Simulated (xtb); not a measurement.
xtb 6.7.1, GFN2-xTB: Zr(OH)(Me)(Cp)2 ([CH3][Zr+2][OH].c1cc[cH-]c1.c1cc[cH-]c1), 27 atoms. The geometry is a generated start, not checked to be a minimum at this level.

```json
{
 "run_flags": "--grad",
 "method": "GFN2-xTB",
 "--acc": "1 (default)",
 "--etemp (K)": "300 (default)",
 "basis_functions": "72",
 "valence_electrons": "68"
}
```

```xyz
27

Zr     0.2603     0.2526    -0.1932
O      0.8716     1.3558    -1.6028
H      1.1484     2.2691    -1.4511
C      1.8356     0.9679     1.2233
H      1.8112     2.0572     1.3792
H      2.8484     0.7280     0.8656
H      1.7265     0.5012     2.2171
C     -1.3546     2.1764     0.1774
C     -1.1541     1.5922     1.4461
C     -1.6992     0.2897     1.4190
C     -2.2492     0.0766     0.1377
C     -2.0231     1.2355    -0.6369
H     -1.1345     3.2032    -0.0909
H     -0.7758     2.0999     2.3254
H     -1.8164    -0.3637     2.2766
H     -2.8689    -0.7646    -0.1508
H     -2.4091     1.4219    -1.6330
C      1.2688    -1.9955     0.2869
C      1.8342    -1.5560    -0.9361
C      0.8102    -1.5307    -1.9053
C     -0.3867    -1.9499    -1.2871
C     -0.1014    -2.2472     0.0643
H      1.8250    -2.2434     1.1842
H      2.8860    -1.3775    -1.1219
H      0.9446    -1.3246    -2.9600
H     -1.3197    -2.1548    -1.8014
H     -0.7782    -2.7193     0.7678
```

Charge 0 and multiplicity 1 are set for this test and not shown to be the ground state.

One run each on 1 thread. Values of broydamp tried: 0.02, 0.05, 0.1, 0.2, 0.4 (default), 0.6, 0.8, 1.

How does the count of SCC iterations change with broydamp, and where is it least?

Fewest SCC iterations, within one of each other: 0.2 with 14, 0.4 (default) with 14, 0.6 with 14, 0.8 with 14. The count rises to 24 at 0.02. All converge to one solution.

```json
[
 {"broydamp": "0.02", "SCC iterations": "24", "end": "same solution"},
 {"broydamp": "0.05", "SCC iterations": "20", "end": "same solution"},
 {"broydamp": "0.1", "SCC iterations": "17", "end": "same solution"},
 {"broydamp": "0.2", "SCC iterations": "14", "end": "same solution"},
 {"broydamp": "0.4 (default)", "SCC iterations": "14", "end": "same solution"},
 {"broydamp": "0.6", "SCC iterations": "14", "end": "same solution"},
 {"broydamp": "0.8", "SCC iterations": "14", "end": "same solution"},
 {"broydamp": "1", "SCC iterations": "16", "end": "same solution"}
]
```
